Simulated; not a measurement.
# SiO2, element substitutions

Take SiO₂ (space group P4_12_12, No. 92; a = 5.029 Å, c = 7.011 Å) as the base.

Each row replaces one element on all its sites; cell and atoms are relaxed.

Method: PBEsol (PAW; 420 eV plane waves; scalar-relativistic without spin-orbit coupling), earlier PAW set.

```json
[
 {"variant": "base", "band gap": "5.57 eV", "lattice parameter a": "5.029 Å"},
 {"variant": "O → S", "band gap": "2.10 eV", "lattice parameter a": "5.701 Å"},
 {"variant": "Si → Cr", "band gap": "zero", "lattice parameter a": "5.353 Å"},
 {"variant": "Si → Te", "band gap": "2.88 eV", "lattice parameter a": "4.837 Å"}
]
```

With Te present, leaving out spin-orbit coupling can change the band edges. No phonon test of stability was made. As relaxed here, SiS2 and CrO2 are hypothetical phases, not in the database extracts checked. No Hubbard U is applied and the magnetic state is the run's own (CrO2 ferromagnetic); other magnetic orders, which need larger cells, were not tried and can change the gap.
